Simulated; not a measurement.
A 32-atom cell of (Al,In)As started in the zinc blende structure, site fractions Al 0.500, In 0.500, short-range order -0.33 among the nearest mixed sites of the first mixed sublattice (0 is random, a negative value favours unlike neighbours), space group P-4m2 at the end, an ordered arrangement relaxed from a start without symmetry. The mixed sublattice has 16 sites.

The mixing enthalpy is taken against the end members in the zinc blende type, relaxed in the same cell and mesh.

Levels used, each named beside its values: PBE (plane waves to 420 eV, PAW); PBE with spin-orbit coupling (plane waves to 420 eV, PAW). Geometries and values that name no level are of the first. Values not marked SOC have no spin–orbit coupling; PBE gaps are too small against experiment. Its k-point mesh 3×3×3, Fermi–Dirac width 0.01 eV.

```
cell     energy at zero smearing (eV)
-------  ----------------------------
AlAs                       -86313.852
InAs                      -167271.493
AlInAs2                   -126792.172
```

**Question.** Work out the mixing enthalpy per mixed site and the interaction parameter Ω of a regular solution.

**Answer.** With x = 8/16 of the second end member, ΔH = [-126792.172 − 8/16 × (-86313.852) − 8/16 × (-167271.493)] / 16 = 31.3 meV against the separate end members. Ω = ΔH / x(1 − x) = 125 meV. This is an effective value for this ordered arrangement; a regular solution assumes random mixing, and a random alloy's Ω can differ.
